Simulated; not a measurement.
# Nb: alloy series

The parent structure is Nb in the bcc (W type) structure (space group Im-3m, No. 229; a = 3.310 Å).

The other end (x = 1) is Y in the bcc (W type) structure (space group Im-3m, No. 229; the high-temperature phase of Y): 33.00 Å³/atom, gap zero; at ambient conditions Y is hcp.

Y replaces a fraction x of Nb; each row is one arrangement (x, atoms in the cell, starting space group or random), fully relaxed. Four cells moved far from bcc as they relaxed and ended in a higher symmetry: the 2-atom cell at x = 0.5 (P4/mmm) and, at x = 0.75, those that started as Immm (now I4/mmm), Cmmm (now P4/mmm) and P2/m (now Pmmm).

The values are results of PBE (PAW, no spin-orbit coupling), not measurements.

Notes on the quantities. mixing energy: to 0.01 eV only: unlike meshes or grids; against bcc Y, not the ambient hcp phase.

```tsv
variant	shortest interatomic distance	mixing energy	density
base	286.6 pm	–	8.51 g/cm³
x(Y) = 0.25, 4 atoms, Cmmm	272.8 pm	+0.22 eV/atom	7.36 g/cm³
x(Y) = 0.5, 4 atoms, Cmme	260.7 pm	+0.21 eV/atom	6.16 g/cm³
x(Y) = 0.5, 2 atoms, Cmmm	…	+0.37 eV/atom	6.48 g/cm³
x(Y) = 0.667, 3 atoms, P-3m1	318.9 pm	+0.35 eV/atom	5.81 g/cm³
x(Y) = 0.75, 4 atoms, Immm	337.7 pm	+0.20 eV/atom	5.45 g/cm³
x(Y) = 0.75, 4 atoms, Cmmm	319.9 pm	+0.16 eV/atom	5.31 g/cm³
x(Y) = 0.75, 4 atoms, P2/m	…	+0.20 eV/atom	5.40 g/cm³
```

Problem. Complete the table.

Solution. 
- x(Y) = 0.5, 2 atoms, Cmmm, shortest interatomic distance: 304.5 pm
- x(Y) = 0.75, 4 atoms, P2/m, shortest interatomic distance: 313.5 pm

These are small ordered cells, not random alloys; other orderings at the same x differ. No phonon test of stability was made. The final runs are not spin-polarised. An odd electron count without spin: Y2Nb.
